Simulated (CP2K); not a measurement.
**Relaxation of the atoms of HfP2O7 (Pa-3, 40 atoms in the cell) at several settings**

```xyz
40
Lattice="8.3882 0.0000 0.0000 0.0000 8.3882 0.0000 0.0000 0.0000 8.3882" Properties=species:S:1:pos:R:3 pbc="T T T"
Hf     0.0000     0.0000     0.0000
Hf     4.1941     0.0000     4.1941
Hf     4.1941     4.1941     0.0000
Hf     0.0000     4.1941     4.1941
P      0.9051     7.4831     3.2890
P      7.4831     0.9051     5.0992
P      3.2890     0.9051     7.4831
P      5.0992     7.4831     0.9051
P      5.0992     5.0992     5.0992
P      3.2890     3.2890     3.2890
P      7.4831     3.2890     0.9051
P      0.9051     5.0992     7.4831
O      0.0000     0.0000     4.1941
O      4.1941     0.0000     0.0000
O      4.1941     4.1941     4.1941
O      0.0000     4.1941     0.0000
O      0.4801     6.0598     3.5286
O      7.9081     2.3284     4.8596
O      3.7140     2.3284     7.7227
O      4.6741     6.0598     0.6655
O      4.6741     6.5225     4.8596
O      3.7140     1.8657     3.5286
O      7.9081     1.8657     0.6655
O      0.4801     6.5225     7.7227
O      3.5286     0.4801     6.0598
O      4.8596     7.9081     2.3284
O      7.7227     3.7140     2.3284
O      0.6655     4.6741     6.0598
O      4.8596     4.6741     6.5225
O      3.5286     3.7140     1.8657
O      0.6655     7.9081     1.8657
O      7.7227     0.4801     6.5225
O      6.0598     3.5286     0.4801
O      2.3284     4.8596     7.9081
O      2.3284     7.7227     3.7140
O      6.0598     0.6655     4.6741
O      6.5225     4.8596     4.6741
O      1.8657     3.5286     3.7140
O      1.8657     0.6655     7.9081
O      6.5225     7.7227     0.4801
```

Base: CP2K 2026.2 with LDA (Pade form), GPW, DZVP-MOLOPT-SR-GTH basis, GTH-PADE potentials (GTH_POTENTIALS). Its settings: CUTOFF = 500 Ry; REL_CUTOFF = 50 Ry; KPOINTS/SCHEME = MONKHORST-PACK 3 3 3; XC_FUNCTIONAL = PADE; Hf/BASIS_SET = DZVP-MOLOPT-SR-GTH-q12; Hf/POTENTIAL = GTH-PADE-q12; P/BASIS_SET = DZVP-MOLOPT-SR-GTH-q5; P/POTENTIAL = GTH-PADE-q5; O/BASIS_SET = DZVP-MOLOPT-SR-GTH-q6; O/POTENTIAL = GTH-PADE-q6; METHOD = GPW; EPS_DEFAULT = 1e-10; NGRIDS = 5; SCF_GUESS = ATOMIC; EPS_SCF = 1e-06; MAX_SCF = 100; ADDED_MOS = 40; MIXING/METHOD = BROYDEN_MIXING; MIXING/ALPHA = 0.2; MIXING/NBUFFER = 12. Starting volume 14.76 Å³ per atom.

Each line gives the change from the base single point and the result:

- atoms moved at random; EPS_SCF: 1e-06 → 0.001; EXTRAPOLATION: default → USE_GUESS; MAX_FORCE: default → 0.00058; RMS_FORCE: default → 0.00039: pressure -3.93 GPa; largest force (vector length) 0.009 eV/Å; relaxation steps 32; free energy against the base single point 4.2 meV/atom (an artefact of the loose SCF threshold, not a higher minimum: the atoms end almost where they do in the tighter run below).
- atoms moved at random; EPS_SCF: 1e-06 → 1e-07; EXTRAPOLATION: default → USE_GUESS; MAX_FORCE: default → 9.7e-05; RMS_FORCE: default → 6.5e-05: pressure -3.93 GPa; largest force (vector length) 0.006 eV/Å; relaxation steps 35; free energy against the base single point -1.3 meV/atom.

The starting cell comes from a database of computed structures (which also holds hypothetical and non-ambient phases and stackings), without a prior relaxation at this level. Values carry the incompleteness of an atom-centred basis.

Left out of this page: 1 run of the series stopped by limits of time or memory.
